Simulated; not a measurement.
zinc blende CdSe, (001) cell, strained to CdSe +2.0% (CdSe held in this type, which need not be the stable form; held in plane at the lattice of CdSe strained by +2 %): strain +2.01 and +2.01 % in plane, -2.84 % along the normal after relaxing.

```
CELL_PARAMETERS angstrom
      4.46929     0.00000     0.00000
      0.00000     4.46929     0.00000
      0.00000     0.00000     6.02027
ATOMIC_POSITIONS crystal
  Cd 0.00000 0.00000 0.00000
  Se 0.50000 0.00000 0.25000
  Cd 0.50000 0.50000 0.50000
  Se 0.00000 0.50000 0.75000
```

Levels used, each named beside its values: PBE (plane waves to 420 eV, PAW); r2SCAN (plane waves to 500 eV, PAW); PBE with spin-orbit coupling (plane waves to 420 eV, PAW); HSE06 (plane waves to 420 eV, PAW); HSE06 with spin-orbit coupling (plane waves to 420 eV, PAW). Geometries and values that name no level are of the first. Values not marked SOC have no spin–orbit coupling; PBE gaps are too small against experiment. Its k-point mesh 7×7×5, Fermi–Dirac width 0.01 eV. HSE06 ran on meshes of its own (5×5×3, 4×4×3); its edges and gaps are taken over the mesh and over extra points off it, mostly where PBE has its edges.

All levels ran on one geometry.

```tsv
level	mesh	gap (eV)	valence edge over the mean potential (eV)	conduction edge (eV)
PBE	7×7×5	0.38	0.35	0.73
r2SCAN	7×7×5	0.85	0.05	0.91
HSE06	5×5×3	(withheld)	(withheld)	(withheld)
PBE+SOC	7×7×5	0.30	0.43	0.73
HSE06+SOC	4×4×3	(withheld)	(withheld)	(withheld)
```

Task: Complete the blanks.

Result: 
- HSE06, gap (eV): 1.29
- HSE06, valence edge over the mean potential (eV): -0.22
- HSE06, conduction edge (eV): 1.07
- HSE06+SOC, gap (eV): 1.19
- HSE06+SOC, valence edge over the mean potential (eV): -0.11
- HSE06+SOC, conduction edge (eV): 1.08
